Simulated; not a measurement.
Results of r²SCAN (plane waves, PAW) for cubic perovskite PbTiO3 (cubic high-temperature phase).

Settings: plane-wave cutoff 600 eV, 6×6×6 k mesh, finite displacements, no spin polarisation, scalar-relativistic PAW data made under PBE.

Computed at the level's own relaxed cell.

```cif
data_O3PbTi
_chemical_formula_sum 'Ti1 Pb1 O3'
_space_group_name_H-M_alt 'Pm-3m'
_space_group_IT_number 221
_space_group_name_Hall '-P 4 2 3'
_cell_length_a 3.93509
_cell_length_b 3.93509
_cell_length_c 3.93509
_cell_angle_alpha 90.000
_cell_angle_beta 90.000
_cell_angle_gamma 90.000
loop_
_atom_site_label
_atom_site_type_symbol
_atom_site_symmetry_multiplicity
_atom_site_Wyckoff_symbol
_atom_site_fract_x
_atom_site_fract_y
_atom_site_fract_z
_atom_site_occupancy
Ti1 Ti 1 b 0.50000 0.50000 0.50000 1
Pb1 Pb 1 a 0.00000 0.00000 0.00000 1
O1 O 3 c 0.00000 0.50000 0.50000 1
```

Harmonic phonon frequencies (cm⁻¹; i marks an imaginary mode; at Γ without the LO shift):

```tsv
q point	frequencies
Γ	175i 175i 175i 0 0 0 101 101 101 242 242 242 485 485 485
```

Imaginary modes appear, so the structure is dynamically unstable at this level.

Note: the relaxation could not lower the start's symmetry, so the cell can be a saddle point above a distorted one; the run finds an imaginary mode (175i cm⁻¹), so the cell is a saddle point at this level.

The program is a first-principles code.
